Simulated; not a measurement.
## Volume per atom of SiO2 (model structure, from the alpha quartz type, P3₁21, No. 152) at several levels of theory

No measured value is used here.

| level (code) | value (Å³/atom) |
|---|---|
| PBE | 13.38 |
| PBEsol | ___ |
| PBE-D3(BJ) | 12.62 |

**Question.** Complete the blanks.

**Answer.** 
- PBEsol, value (Å³/atom): 12.83

The program's density-functional and Hartree–Fock values are scalar-relativistic unless marked +SOC, with PAW data made under PBE.

A model structure was made by putting elements into a prototype or built by hand; it is no filed structure, need not be a known phase, and can be a saddle point held by its symmetry.
